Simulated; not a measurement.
A run: TlBr with a change (biaxial strain −1.00 %, plane normal [001], relaxed out of plane); DFT with LDA, PAW potentials and a 420 eV plane-wave cutoff, no spin-orbit coupling.

Input:

Input:
```yaml
crystal:
  lattice:
    - [3.8011319722, 0, 0]
    - [0, 3.8011319722, 0]
    - [0, 0, 3.8587248808]
  atoms:
    - { symbol: Tl, position: [0, 0, 0] }
    - { symbol: Br, position: [0.5, 0.5, 0.5] }
basis: { ecutwfc: 420, ecutrho_ratio: 4, xc_grid: 2, fft_grid_basis: typed }
kpoints: { mp_grid: { grid: [9, 9, 9] } }
hamiltonian:
  xc: lda
  dispersion: none
  pseudopotentials: { kind: paw }
scf: { occupations: { method: fermi_dirac, width: 0.05 } }
relax: { f_tol: 0.005, max_steps: 50, cell: { stress_tol: 0.01, fix: [a, b, gamma] } }
output: { forces: true, stress: true }
checkpoint: { write: state.ck, write_every: 1000 }
```

Output (explanatory and most iteration lines left out):

```
Relaxation: its limit of steps is 50 (relax.max_steps)
Pseudopotential: Tl, paw, valence charge 13
Pseudopotential: Br, paw, valence charge 7
Crystal: 2 atoms, lattice volume = 55.753 Å³
Basis set: ecut = 420 eV, 1069 PW (Γ), exchange–correlation on 54×54×54 points (8 copies of the dense FFT grid, shifted against one another)
Bands: 14, of which v1, the nominal top of the filled ones, is band 10 counted from 1 (9 counted from 0)
Symmetry: 16 space group operations
Space group: P4/mmm (ITA 123), of the structure as read, at distance tolerance 3.8e-5 Å
k-points: 75 of 729
Functional: x = slater, c = lda
SCF iter   1: F=—  HF=-13841.930385 eV  |F-HF|=—  |Δ(HF+E_count)|=         —  Δρ=4.68e-3  dr2=1.18e-2  ethr=1.77e-3  ⟨swp⟩=6.3  Hψ=5942  notcnv=0
SCF iter   2: F=—  HF=-13841.924944 eV  |F-HF|=—  |Δ(HF+E_count)|=   5.44e-3  Δρ=1.81e-3  dr2=9.38e-4  ethr=5.90e-5  ⟨swp⟩=2.3  Hψ=2426  notcnv=0
SCF 1 converged in 6 iterations: F = -13841.924668 eV  dr2 = 7.56e-9
relax step   1: F+E_penalty+E_count = -13841.92466759 eV  Δ(F+E_penalty+E_count) = +0.000e0 eV  max|allowed force component| = 7.889e-31 eV/Å  Δτ_max = 0.0000 Å  P = +0.519 GPa  Ω = 55.753 Å³  fix = [a, b, gamma]  reactions: a +0.644, b +0.644 GPa  (6 SCF iters, dr2 threshold 1.00e-7 eV, accepted)
[... steps on the carried basis left out ...]
relax step   3: F+E_penalty+E_count = -13841.92485107 eV  Δ(F+E_penalty+E_count) = -2.012e-5 eV  max|allowed force component| = 8.875e-31 eV/Å  Δτ_max = 0.0000 Å  P = +0.335 GPa  Ω = 56.039 Å³  energy of the carried Pulay correction = -5.510e-5 eV  fix = [a, b, gamma]  reactions: a +0.503, b +0.503 GPa  (4 SCF iters, dr2 threshold 3.26e-8 eV, accepted)
Crystal: 2 atoms, lattice volume = 56.039 Å³
SCF iter   1: F=—  HF=-13841.924906 eV  |F-HF|=—  |Δ(HF+E_count)|=         —  Δρ=9.88e-6  dr2=8.65e-9  ethr=1.30e-7  ⟨swp⟩=4.5  Hψ=9843  notcnv=0
SCF iter   2: F=—  HF=-13841.924905 eV  |F-HF|=—  |Δ(HF+E_count)|=   6.46e-7  Δρ=4.89e-6  dr2=1.76e-9  ethr=4.33e-11  ⟨swp⟩=3.1  Hψ=2299  notcnv=0
SCF 4 converged in 5 iterations: F = -13841.924905 eV  dr2 = 7.62e-13
SCF converged after 5 iterations
Free energy (F): -13841.924905 eV
Internal energy: -13841.924905 eV  (E = F + TS)
E sigma→0 (E₀):  -13841.924905 eV
Fermi energy:    7.199514 eV
--- Forces (eV/Å), atoms counted from 1 ---
  atom   1  Tl    -0.00000000     0.00000000     0.00000000
  atom   2  Br     0.00000000    -0.00000000     0.00000000
--- Stress (GPa, compression-positive) ---
        0.502367       0.000000       0.000000
        0.000000       0.502367       0.000000
        0.000000       0.000000       0.000661
  P = ⅓ Tr σ = 0.3351 GPa (3.351 kbar)
--- Relaxed structure (3 steps of the walk, 3 accepted, 1 SCFs on fresh bases) ---
  cell:  # Å, volume = 56.0387 Å³
    - [3.8011319722, 0.0, 0.0]
    - [0.0, 3.8011319722, 0.0]
    - [0.0, 0.0, 3.8784862825655226]
  atoms:
    - { symbol: Tl, position: [-9.895951916802854e-38, 1.1520404271784767e-47, 0.0] }
    - { symbol: Br, position: [0.5, 0.5, 0.49999999999999994] }
```

Spin-orbit coupling, missing from the scalar runs, can matter with Tl. No phonon test of stability was made. The cell was made from TlBr in the CsCl type structure (space group Pm-3m, No. 221) by this change: biaxial strain −1.00 %, plane normal [001], relaxed out of plane.
